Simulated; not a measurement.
## InMo3Se3 under a change: pressure 3 GPa

Start from InMo3Se3 (space group P6_3/m, No. 176; a = 8.7685 Å, c = 4.4768 Å; a cell from a computed database, its experimental status unchecked).

It is then changed as follows: cell and atoms relaxed at a pressure of 3 GPa.

Method: DFT with PBEsol, PAW potentials and a 420 eV plane-wave cutoff, no spin-orbit coupling. Γ-centred 5×5×9 mesh, Fermi–Dirac width 0.05 eV.

- Volume per atom = 19.69 Å³ (base 21.29 Å³)
- Density = 7.71 g/cm³ (base 7.13 g/cm³)
- Lattice parameter a = 8.432 Å (base 8.768 Å)
- c/a ratio = 0.531 (base 0.511)
- Shortest interatomic distance = 2.577 Å (base 2.593 Å)
- Band gap = zero (base zero)

Final structure:

```xyz
14
Lattice="8.4323 0.0000 0.0000 -4.2161 7.3026 0.0000 0.0000 0.0000 4.4762" Properties=species:S:1:pos:R:3 pbc="T T T"
In     0.0000     4.8684     1.1190
In     4.2161     2.4342     3.3571
Mo    -2.7176     7.0092     1.1190
Mo     6.9337     0.2934     3.3571
Mo     1.0033     1.1511     3.3571
Mo     3.2128     6.1515     1.1190
Mo    -0.4952     1.4445     1.1190
Mo     4.7114     5.8581     3.3571
Se     5.1700     4.4750     1.1190
Se    -0.9538     2.8276     3.3571
Se    -1.2905     6.7149     3.3571
Se     5.5066     0.5877     1.1190
Se     1.9718     2.2398     1.1190
Se     2.2443     5.0627     3.3571
```

Load acts through the strain it causes; cell and atoms are relaxed under it. Stability against distortions was not tested. All final runs are without spin polarisation. The zero or small gap of InMo3Se3 can change with the level of theory.
